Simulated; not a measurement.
Cells marked so need not be the phases stable at ambient conditions, and some may be hypothetical.

 Where the default PAW files enter, the runs use the earlier of the program's two default sets.

By PBEsol, each system below comes out a metal.

G/A = (e²/h) × open channels of both spins per area, as a mean over 0.1 eV about the Fermi level, without spin-orbit coupling, for the cells as given.

A. Ni (P6_3/mmc, hcp (Mg type), not sure to be the ambient phase, 2 atoms a cell, 10.6 Å³ an atom, -3 GPa at this level), current normal to (001), imposed ferromagnetic order
B. Ir (Fm-3m, fcc (Cu type), 1 atom a cell, 14.3 Å³ an atom, -7 GPa at this level), current normal to (110)
C. GePt2 (P-62m, not sure to be the ambient phase, 9 atoms a cell, 15.5 Å³ an atom, -3 GPa at this level), current normal to (110)
D. Co (P6_3/mmc, double hcp, not the ambient phase, 4 atoms a cell, 10.7 Å³ an atom, -6 GPa at this level), current normal to (001), imposed ferromagnetic order

Q: Rank these by ballistic conductance per area (highest first), as PBEsol gives it.

A: B (2.0 × 10¹⁵ S/m²), A (1.8 × 10¹⁵ S/m²), D (1.1 × 10¹⁵ S/m²), C (0.31 × 10¹⁵ S/m²)
